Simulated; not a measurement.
## Response to strain in SnTe

The parent structure is SnTe in the rock salt structure (space group Fm-3m, No. 225; a = 6.409 Å). Axes: x, y, z lie along the cube axes.

Strains are applied to the cell and any free atomic positions relax.

Level of theory: plane-wave PAW DFT at the PBE level (unnamed code 420 eV), no spin-orbit coupling.

Notes on the quantities. pressure: mean of the normal stresses, compression positive.

| variant | band gap | volume per atom | pressure |
|---|---|---|---|
| base | 0.05 eV | 32.91 Å³ | 0.0 GPa |
| uniaxial strain ε_zz = −2.00 % | zero | 32.25 Å³ | ___ |
| uniaxial strain ε_zz = −1.50 % | zero | 32.42 Å³ | ___ |
| uniaxial strain ε_zz = −0.50 % | zero | 32.75 Å³ | ___ |
| uniaxial strain ε_zz = +0.50 % | 0.06 eV | 33.08 Å³ | -0.19 GPa |
| uniaxial strain ε_zz = +1.00 % | 0.07 eV | 33.24 Å³ | -0.38 GPa |
| uniaxial strain ε_zz = +1.50 % | 0.08 eV | 33.40 Å³ | -0.55 GPa |
| uniaxial strain ε_zz = +2.00 % | 0.09 eV | 33.57 Å³ | -0.72 GPa |
| uniaxial strain ε_zz = +2.50 % | 0.09 eV | 33.73 Å³ | ___ |
| uniaxial strain ε_zz = +3.00 % | 0.09 eV | 33.90 Å³ | -1.02 GPa |

### Question
Complete the table.

### Answer

- uniaxial strain ε_zz = −2.00 %, pressure: 0.9 GPa
- uniaxial strain ε_zz = −1.50 %, pressure: 0.7 GPa
- uniaxial strain ε_zz = −0.50 %, pressure: 0.2 GPa
- uniaxial strain ε_zz = +2.50 %, pressure: -0.87 GPa

With Te present, leaving out spin-orbit coupling can change the band edges. Whether these cells are dynamically stable was not tested. The final runs are not spin-polarised. Gaps under 0.05 eV, about the width of the smearing, are given as zero. A zero or small gap of SnTe can be the functional's error rather than a property of the material.
